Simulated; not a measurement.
Consider a 16-atom cell of (Ga,Si)(N,C) started in the wurtzite structure, site fractions Ga 0.125, Si 0.875, N 0.125, C 0.875, short-range order -0.14 among the nearest mixed sites (0 is random, a negative value favours unlike neighbours), space group P1 at the end. Its start:

```xyz
16
Lattice="6.2128 0.0002 0.0000 0.0002 5.3792 0.0004 0.0000 0.0004 5.0861" Properties=species:S:1:pos:R:3 pbc="T T T"
Si    -0.0040     1.7807     0.0336
Si     3.1087     1.7871     0.0199
Si     1.5751     4.4923     0.0247
Si     4.6358     4.5001     0.0167
Ga     1.5578     0.8997     2.5415
Si     4.6552     0.9149     2.5362
Si     3.1082     3.5717     2.5307
Si    -0.0028     3.5782     2.5284
C     -0.0656     1.8459     1.8868
C      3.1735     1.8230     1.8838
C      1.5376     4.3945     1.8891
C      4.6769     4.4916     1.9121
C      1.5353     0.8955     4.5372
C      4.6777     0.8931     4.4374
C      3.1164     3.5851     4.4387
N     -0.0082     3.5838     4.4298
```

The mixing enthalpy is taken against the end members in the wurtzite type (which need not be the stable form of CSi), relaxed in the same cell and mesh.

Method: PBE (plane waves to 420 eV, PAW). Spin–orbit coupling is left out; PBE gaps are too small against experiment. Its k-point mesh 3×4×4, Fermi–Dirac width 0.01 eV.

| end member | weight | volume per atom (Å³) | PBE gap (eV) |
|---|---|---|---|
| GaN | 0.125 | 11.76 | 1.71 |
| CSi | 0.875 | 10.50 | 2.31 |

Q: Predict the alloy's volume, bond lengths, mixing enthalpy and gap.

A: 
- volume per atom = 10.63 Å³
- C–Si bonds (within 1.22 times the sum of covalent radii) = 1.882 Å on average, from 1.829 to 1.927 (24)
- N–Si bonds (within 1.22 times the sum of covalent radii) = 1.934 Å on average, from 1.922 to 1.940 (4)
- C–Ga bonds (within 1.22 times the sum of covalent radii) = 2.014 Å on average, from 1.993 to 2.027 (4)
- mixing enthalpy per site of the first mixed sublattice = 99 meV
- departure of the mean lattice parameter from Vegard's line = under 0.15 %, inside the noise of the relaxations
- PBE gap over the mesh and listed points off it = 1.96 eV
